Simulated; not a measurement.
Worked example: self-consistent single point of CaSi₃Pt (I4mm, 5 atoms in the cell) in the unnamed code.

Method of the run: LDA (PW92), PAW files made with PBE (plane waves; the unnamed code).

```yaml
crystal:
  lattice:
    - [-2.11513, 2.11513, 4.92165]
    - [2.11513, -2.11513, 4.92165]
    - [2.11513, 2.11513, -4.92165]
  atoms:
    - { symbol: Ca, position: [0.00201, 0.00201, 0.00000] }
    - { symbol: Si, position: [0.40241, 0.40241, 0.00000] }
    - { symbol: Si, position: [0.26136, 0.76136, 0.50000] }
    - { symbol: Si, position: [0.76136, 0.26136, 0.50000] }
    - { symbol: Pt, position: [0.64427, 0.64427, 0.00000] }
```

Reference input (self-consistent single point, DFT, LDA (PW92), plane waves, PAW files made with PBE): basis.ecutwfc = 30.9 Ry; kpoints.mp_grid.grid = 9 9 9; hamiltonian.xc = lda; hamiltonian.pseudopotentials = {kind: paw} (the program's default PAW files); scf.occupations.method = fermi_dirac; scf.occupations.width = 0.01 Ry. This run's input differs from it in these lines:

Unnamed-code input:
```diff
@@ -15,3 +15,3 @@
 kpoints:
-  mp_grid: { grid: [9, 9, 9] }
+  mp_grid: { grid: [6, 6, 6] }
 hamiltonian:
```

The program printed (abridged):

```
SCF iter   1: F=—  HF=-15856.386820 eV  |F-HF|=—  |Δ(HF+E_count)|=         —  Δρ=1.74e-1  dr2=5.66e1  ethr=3.10e-3  ⟨swp⟩=8.3  Hψ=4288  notcnv=0
all-band conjugate gradients solve this SCF's bands
preconditioner: auto → Kerker (q_TF=auto, 2.392 Å⁻¹)
SCF iter   2: F=—  HF=-15848.923775 eV  |F-HF|=—  |Δ(HF+E_count)|=    7.46e0  Δρ=4.54e-2  dr2=2.35e0  ethr=3.10e-3  ⟨swp⟩=4.0  Hψ=2251  notcnv=0
   [... lines left out ...]
SCF iter   6: F=—  HF=-15848.530197 eV  |F-HF|=—  |Δ(HF+E_count)|=   1.10e-3  Δρ=2.82e-4  dr2=1.01e-4  ethr=1.44e-5  ⟨swp⟩=2.2  Hψ=1056  notcnv=0
SCF iter   7: F=—  HF=-15848.530178 eV  |F-HF|=—  |Δ(HF+E_count)|=   1.91e-5  Δρ=4.66e-5  dr2=4.04e-6  ethr=2.52e-7  ⟨swp⟩=2.2  Hψ=1212  notcnv=0
SCF iter   8: F=—  HF=-15848.530176 eV  |F-HF|=—  |Δ(HF+E_count)|=   2.31e-6  Δρ=1.04e-5  dr2=1.91e-7  ethr=1.01e-8  ⟨swp⟩=2.3  Hψ=1018  notcnv=0
SCF iter   9: F=-15848.530176 eV  HF=-15848.530176 eV  |F-HF|=1.34e-9  |Δ(HF+E_count)|=   2.86e-8  Δρ=2.07e-6  dr2=3.58e-9  ethr=2.50e-10  ⟨swp⟩=7.5  Hψ=3731  notcnv=0
SCF 1 converged in 9 iterations: F = -15848.530176 eV  dr2 = 3.58e-9
Free energy (F): -15848.530176 eV
Internal energy: -15848.437556 eV  (E = F + TS)
E sigma→0 (E₀):  -15848.483866 eV
Entropy (-TS):   -0.092619 eV (-18.524 meV/atom)
Fermi energy:    11.493719 eV
--- Forces (eV/Å), atoms counted from 1 ---
  atom   1  Ca    -0.00000000    -0.00000000    -0.01365041
  atom   2  Si    -0.00000000     0.00000000     0.21671235
  atom   3  Si    -0.00000000     0.00000000    -0.11871684
  atom   4  Si     0.00000000     0.00000000    -0.11871684
  atom   5  Pt     0.00000000    -0.00000000     0.03437190
--- Stress (GPa, compression-positive) ---
       -3.945673       0.000000      -0.000000
        0.000000      -3.945673       0.000000
       -0.000000      -0.000000      -4.497059
  P = ⅓ Tr σ = -4.1295 GPa (-41.295 kbar)
  The stress holds the Pulay correction. Without it, at fixed plane waves, as pw.x and ABINIT print it: P = -4.1464 GPa
```

The run converged in 9 iterations. Against the reference run the free energy goes up by 4.8 meV/atom, the pressure moves little (-4.05 to -4.13 GPa) and the largest force goes from 0.086 to 0.217 eV/Å.

The starting cell comes from a database of computed structures (which also holds hypothetical and non-ambient phases and stackings), without a prior relaxation at this level. Spin polarisation is off. With a pressure of about -4 GPa the cell is away from its equilibrium volume at this level. The unnamed code's pressure includes its estimate of the finite-basis (Pulay) stress.
